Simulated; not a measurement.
The reference is Zr in the hcp (Mg type) structure (space group P6_3/mmc, No. 194; a = 3.2304 Å, c = 5.1788 Å; relaxed with 0.1 eV smearing). Axes: x lies along a and z along c of the hexagonal cell.

Calculations: PBE (plane waves to 420 eV, PAW, scalar-relativistic without spin-orbit coupling).

Before the change:

The pressure is 0.0 GPa and the shortest interatomic distance comes out as 3.191 Å.

One thing is altered: uniaxial strain ε_xx = −2.00 %, all other strain components held at zero; the atoms relax in the strained cell.

Q: Estimate the effect on the energy relative to the base.

A: The energy goes up by 4.1 meV/atom.

Q: What does the calculation give for the pressure after the change?

A: The pressure (mean of the normal stresses, compression positive) goes from zero to 1.9 GPa.

Q: What does the calculation give for the shortest interatomic distance after the change?

A: The shortest interatomic distance drops by 0.0305 Å to 3.161 Å.

No phonon test of stability was made. The final runs are not spin-polarised.

The program is an electronic-structure code.
